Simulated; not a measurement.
Input and output of a dielectric-response calculation for Na3P (P6_3/mmc, 8 atoms in the cell).

Level of theory: LDA (PW92), default PAW files made with PBE (plane waves).

```xyz
8
Lattice="4.9055 0.0000 0.0000 -2.4527 4.2483 0.0000 0.0000 0.0000 8.7389" Properties=species:S:1:pos:R:3 pbc="T T T"
Na     0.0000     0.0000     2.1847
Na     0.0000     0.0000     6.5542
Na     0.0000     2.8322     5.0705
Na     2.4527     1.4161     3.6684
Na     2.4527     1.4161     0.7010
Na     0.0000     2.8322     8.0379
P      0.0000     2.8322     2.1847
P      2.4527     1.4161     6.5542
```

Reference input (self-consistent single point, DFT, LDA (PW92), plane waves, default PAW files made with PBE): basis.ecutwfc = 30.9 Ry; kpoints.mp_grid.grid = 6 6 3; hamiltonian.xc = lda; hamiltonian.pseudopotentials = {kind: paw} (the program's default PAW files); scf.occupations.method = fermi_dirac; scf.occupations.width = 0.0015 Ry. This run's input differs from it in these lines:

Input:
```diff
@@ -17,3 +17,3 @@
 kpoints:
-  mp_grid: { grid: [6, 6, 3] }
+  mp_grid: { grid: [4, 4, 2] }
 hamiltonian:
@@ -22,7 +22,4 @@
 scf:
-  occupations: { method: fermi_dirac, width: 0.0015 Ry }
-output:
-  forces: true
-  eigenvalues: true
-  stress: true
+  occupations: { method: fixed }
+dielectric: {}
```

Output, abridged:

```
SCF iter   1: F=—  HF=-10254.548075 eV  |F-HF|=—  |Δ(HF+E_count)|=         —  Δρ=7.19e-3  dr2=5.45e-2  ethr=1.77e-3  ⟨swp⟩=5.0  Hψ=2093  notcnv=0  defer=78
all-band conjugate gradients solve this SCF's bands
preconditioner: auto → Resta (q_TF=auto, 2.292 Å⁻¹)
SCF iter   2: F=—  HF=-10254.516839 eV  |F-HF|=—  |Δ(HF+E_count)|=   3.12e-2  Δρ=2.15e-3  dr2=7.93e-3  ethr=8.51e-5  ⟨swp⟩=2.5  Hψ=1188  notcnv=0  defer=84
   [... lines left out ...]
SCF iter   6: F=—  HF=-10254.514408 eV  |F-HF|=—  |Δ(HF+E_count)|=   6.07e-5  Δρ=5.76e-6  dr2=1.00e-7  ethr=6.07e-9  ⟨swp⟩=2.0  Hψ=639  notcnv=0  defer=84
SCF iter   7: F=—  HF=-10254.514408 eV  |F-HF|=—  |Δ(HF+E_count)|=   1.72e-8  Δρ=1.40e-6  dr2=1.10e-8  ethr=1.57e-10  ⟨swp⟩=2.9  Hψ=697  notcnv=0  defer=84
SCF iter   8: F=—  HF=-10254.514408 eV  |F-HF|=—  |Δ(HF+E_count)|=  9.70e-10  Δρ=4.02e-7  dr2=2.05e-10  ethr=1.72e-11  ⟨swp⟩=2.2  Hψ=630  notcnv=0  defer=82
SCF iter   9: F=-10254.514408 eV  HF=-10254.514408 eV  |F-HF|=2.55e-11  |Δ(HF+E_count)|=  3.64e-12  Δρ=1.68e-7  dr2=3.23e-11  ethr=1.00e-12  ⟨swp⟩=12.3  Hψ=2663  notcnv=0
SCF 1 converged in 9 iterations: F = -10254.514408 eV  dr2 = 3.23e-11
DFPT response loops at Γ: preconditioner auto → Resta (q_TF=auto, 2.292 Å⁻¹)  ε∞=12.4 (no band partly filled) …
── the response to a field inside a basis, on 14×14×8 k-points: an SCF that follows is theirs, and a resumed run solves both again ──
Crystal: 8 atoms, lattice volume = 182.116 Å³
Bands: 33, of which v1, the nominal top of the filled ones, is band 32 counted from 1 (31 counted from 0)
k-points: 224
Initial density: handed on by an earlier stage of this run
Initial wavefunctions: pseudopotential atomic-orbital guess (no wavefunctions were taken with the density)
Eigensolver: Dense (224 Hₖ)
   [... lines left out ...]
WARN: field response: inside a basis, on 14×14×8 points, no mesh in reach settles it …
Free energy (F): -10254.514408 eV
Fermi energy:    3.199159 eV
   [... lines left out ...]
    site 7:
        -2.84705    0.00000   -0.00000
         0.00000   -2.84705   -0.00000
        -0.00000   -0.00000   -2.74069
  Z* charge neutrality: 1.011e-2 e pre-enforcement
  solved inside a basis spanned on kpoints, on 14×14×8 k-points transformed towards the longest dipole, which do not settle them …
```

The run's two SCFs converged in 15 iterations in all. 

Summary of the result:
- Free energy E − TS (on the zero of these files): -10254.5144 eV
- Top of the valence band (on the code's own zero): 3.20 eV
- Gap on the k-point mesh: 0.39 eV
- ε∞ from the field response on 14×14×8 k-points, not settled with the mesh (the program puts its error at about 0.1; xx, yy, zz): 8.68, 8.68, 8.38
- Born charges from the same response, with an error put at about 0.1 e, so the two kinds of Na aren't told apart by their means, though they are along z (zz: 0.52 for the first two Na, 1.11 for the other four) (mean of the diagonal, e): Na 0.88, Na 0.88, Na 0.96, Na 0.96, Na 0.96, Na 0.96, P -2.81, P -2.81

The starting cell comes from a database of computed structures (which also holds hypothetical and non-ambient phases and stackings), without a prior relaxation at this level. Its lattice was rescaled by up to half a per cent.

Cost on one core of a shared machine: roughly 4 min.
